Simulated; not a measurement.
**TlCl: band gap against strain**

TlCl (CsCl type, Pm-3m, 29.661 Å³/atom at rest) under an equal strain ε in the (001) plane with the normal axis free, as in a coherent film. PBE in a plane-wave DFT program (PAW, default set), 420 eV, 9×9×9 Γ-centred mesh, Fermi-Dirac smearing 0.05 eV; ions are relaxed within the symmetry of each cell. Gaps are the smallest over the k-mesh and a band path, without spin-orbit coupling; in all rows the valence edge lies at about 0.8 Å⁻¹ from Γ and the conduction edge at about 0.8 Å⁻¹ from Γ.

Here s stands for strain and Eg for gap.

```
strain (%)  gap (eV)
----------  --------
0.00            2.20
0.50            2.17
1.00            2.15
1.50            2.13
3.00               ?
```

Task: Fit Eg against s with a straight line, and predict the withheld value at s = 3.00.

Result: Means: s 0.75000, Eg 2.162. About the means, the sum of products is -0.057500 and the sum of squares of s is 1.2500; the slope is their ratio. Least squares gives Eg = 2.197 - 0.0460·s. Residuals (row less fit): 0.003, -0.004, -0.001, 0.002; standard error 0.004 (degrees of freedom: 2). Over these rows the gap moves by -4.6 ± 0.3 eV per unit strain. At the withheld row, Eg = 2.197 - 0.0460 × 3.0 = 2.059 eV. The calculation gives 2.08 eV, 0.021 eV above the prediction (17.5 % of the range of Eg in the table). The row lies outside the fitted rows, so this is an extrapolation. The fitted rows scatter only by rounding.

The primitive cell can neither tilt nor turn polar against its symmetry, as such crystals can under strain. Spin-orbit coupling is left out, which can shift this property for TlCl. Rows are the converged runs of the series near zero and its far end; series whose fitted rows scatter by over a few per cent of the range, as at a crossing or softening among them, aren't shown in this form. Most that stay on the fit to the last digits aren't either.
